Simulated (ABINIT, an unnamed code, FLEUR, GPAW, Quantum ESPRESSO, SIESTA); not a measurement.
Code comparison for CrO2 (P4_2/mnm, 6 atoms in the cell)

Self-consistent single point, at a second geometry (lattice scaled by 0.98). First geometry:

```
CrO2
1.0
    4.45328     0.00000     0.00000
    0.00000     4.45328     0.00000
    0.00000     0.00000     2.94303
Cr O
2 4
Direct
  0.00000   0.00000   0.50000
  0.50000   0.50000   0.00000
  0.19726   0.19726   0.00000
  0.80274   0.80274   0.00000
  0.30274   0.69726   0.50000
  0.69726   0.30274   0.50000
```
Moments meant for the start (each program seeds them in its own way; μB, in the order of the atoms Cr Cr O O O O): 3.0 3.0 0.0 0.0 0.0 0.0.

Shared settings, as the unnamed code writes them: kpoints.mp_grid.grid = 5 5 7; scf.occupations.method = gaussian; scf.occupations.width = 0.272 eV. Potentials and cutoffs stand in the table.

```
code                                                                                                                                model  ΔF from the first geometry (meV/atom)  pressure (GPa)  largest force (eV/Å)  size of the net moment (μB/atom)           cutoff
----------------  -----------------------------------------------------------------------------------------------------------------------  -------------------------------------  --------------  --------------------  --------------------------------  ---------------
unnamed                                                                                                                    PBE, PAW files                                   16.3           12.43                 0.035                              0.67           420 eV
ABINIT                                                                                                        PBE, PAW (JTH v2.0 PBE PAW)                                   17.5           12.20                 0.035                              0.67            30 Ha
SIESTA            GGA PBE, numerical atomic orbitals TZP, PseudoDojo PBE standard norm-conserving potentials (rewritten from UPF to PSML)                                    6.5            9.98                 0.026                              0.67      grid 350 Ry
Quantum ESPRESSO                                                                        PBE, SSSP 1.1.2 efficiency (PBE) pseudopotentials                                   16.3           12.60                 0.039                              0.67            55 Ry
GPAW                                                                                         PBE, GPAW PAW datasets PBE (gpaw-data 1.0.1)                                   36.9               –                 0.083                              0.67           900 eV
FLEUR                                                                        PBE, all-electron FLAPW (FLEUR), scalar-relativistic valence                                      –               –                 0.010                              0.67  Kmax 4.7 1/bohr
```

For ABINIT (by 0.6 GPa) the energy change implies a higher mean pressure, against the two pressures, than for the other programs: a sign of finite-basis (Pulay) stress.

A dash marks a value that a program does not give, or that is left out as unsure.

On the unnamed code's run: the magnetic order is the one reached from the typed start; others were not searched systematically.

The spread over the programs that give each value: ΔF from the first geometry within 30.4 meV/atom; pressure within 2.62 GPa; largest force within 0.073 eV/Å; size of the net moment within 0.00 μB/atom.

SIESTA uses small atom-centred bases, whose incompleteness enters pressures, forces and empty levels differently from a plane-wave cutoff. FLEUR treats all electrons, but the usual bases taken here (sphere radii, linearisation, local orbitals, empty states) were not tested for convergence, so the values are no reference for the others. The unnamed code's pressure is given at a fixed set of plane waves, as the other plane-wave codes print theirs; with its correction for the finite basis it is 12.99 GPa (the shift of 0.56 GPa shows how far the cutoff is from converged). The pressure of GPAW is left out: its cutoff lies under the one at which its stress was checked. GPAW's Cr dataset also freezes the 3s and 3p electrons in the core (6 valence electrons, against 14 in the unnamed code and Quantum ESPRESSO), a likely cause of its much larger ΔF, which is therefore no measure of how well the codes themselves agree. In the pressure, SIESTA (by 2.45) lies more than 1 GPa from the median of the plane-wave programs.

The starting cell comes from a database of computed structures (which also holds hypothetical and non-ambient phases and stackings), without a prior relaxation at this level. Its lattice was rescaled by a random factor within 2.5 % of one. For this run, on top of that: lattice scaled by 0.98.

Keys are those of the unnamed code.
